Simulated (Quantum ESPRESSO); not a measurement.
Quantum ESPRESSO run on C (P6_3mc, 12 atoms in the cell): self-consistent single point.

Method: PW91, GBRV 1.5 ultrasoft (PBE) pseudopotentials (plane waves; Quantum ESPRESSO).

```xyz
12
Lattice="2.4562 0.0000 0.0000 -1.2281 2.1272 0.0000 0.0000 0.0000 29.4919" Properties=species:S:1:pos:R:3 pbc="T T T"
C      1.2281     0.7091    29.4438
C      0.0000     1.4181    14.6979
C      1.2281     0.7091    14.6979
C      0.0000     1.4181    29.4438
C      1.2281     0.7091    21.6114
C      0.0000     1.4181     6.8654
C      1.2281     0.7091     6.8654
C      0.0000     1.4181    21.6114
C      0.0000     0.0000    18.1623
C      0.0000     0.0000     3.4163
C      1.2281     0.7091    18.1623
C      0.0000     1.4181     3.4163
```

Reference input (self-consistent single point, DFT, PBE, plane waves, GBRV 1.5 ultrasoft (PBE) pseudopotentials): ecutwfc = 40 Ry; ecutrho = 200 Ry; occupations = smearing; smearing = cold; degauss = 0.0099958 Ry; potentials = {C: c_pbe_v1.2.uspp.F.UPF}; K_POINTS = automatic 12 12 1 0 0 0; conv_thr = 1e-09 Ry; mixing_beta = 0.4. This run's input differs from it in these lines:

```diff
@@ -20,2 +20,3 @@
  degauss = 0.0099958
+ input_dft = 'pw91'
 /
```

The program printed (abridged):

```
     Self-consistent Calculation

     iteration #  1     ecut=    40.00 Ry     beta= 0.40

---- Real-time Memory Report at c_bands before calling an iterative solver
           108 MiB given to the printing process from OS
            80 MiB allocation reported by mallinfo(arena+hblkhd)
------------------

     negative rho (up, down):  5.399E-08 0.000E+00

     total energy              =    -138.10479967 Ry
     estimated scf accuracy    <       1.16235486 Ry

     iteration #  2     ecut=    40.00 Ry     beta= 0.40

---- Real-time Memory Report at c_bands before calling an iterative solver
   [... lines left out ...]
           160 MiB given to the printing process from OS
           132 MiB allocation reported by mallinfo(arena+hblkhd)
------------------

     negative rho (up, down):  8.498E-06 0.000E+00

     total energy              =    -138.05525986 Ry
     estimated scf accuracy    <          1.1E-09 Ry

     iteration # 14     ecut=    40.00 Ry     beta= 0.40

---- Real-time Memory Report at c_bands before calling an iterative solver
           160 MiB given to the printing process from OS
           132 MiB allocation reported by mallinfo(arena+hblkhd)
------------------

     negative rho (up, down):  8.630E-06 0.000E+00
     End of self-consistent calculation

     the Fermi energy is     3.4857 ev

!    total energy              =    -138.05525987 Ry
     estimated scf accuracy    <          1.0E-10 Ry
     smearing contrib. (-TS)   =      -0.00036044 Ry
     internal energy E=F+TS    =    -138.05489943 Ry

     convergence has been achieved in  14 iterations

     negative rho (up, down):  8.630E-06 0.000E+00

     Forces acting on atoms (cartesian axes, Ry/au):

     atom    1 type  1   force =     0.00000000    0.00000000   -0.00174015
     atom    2 type  1   force =     0.00000000   -0.00000000   -0.00174015
     atom    3 type  1   force =     0.00000000    0.00000000   -0.00111281
     atom    4 type  1   force =     0.00000000   -0.00000000   -0.00111281
     atom    5 type  1   force =     0.00000000   -0.00000000    0.00113697
   [... lines left out ...]
     Total force =     0.004202     Total SCF correction =     0.000019
   [... lines left out ...]

     negative rho (up, down):  8.630E-06 0.000E+00
          total   stress  (Ry/bohr**3)                   (kbar)     P=       22.19
   0.00019851  -0.00000000   0.00000000           29.20       -0.00        0.00
  -0.00000000   0.00019851   0.00000000           -0.00       29.20        0.00
   0.00000000   0.00000000   0.00005543            0.00        0.00        8.15

   JOB DONE.
```

The run converged in 14 iterations. Against the reference run the pressure goes from 2.42 to 2.22 GPa and the largest force hardly changes (0.049 to 0.046 eV/Å). The full log also holds: “c_bands:  1 eigenvalues not converged”.

The cell isn't bulk graphite: it holds stacks of three graphene layers with wide empty gaps between the stacks, and the pressure is averaged over the whole cell, gaps included. It comes from a database of computed structures (which also holds hypothetical and non-ambient phases and stackings), without a prior relaxation at this level.
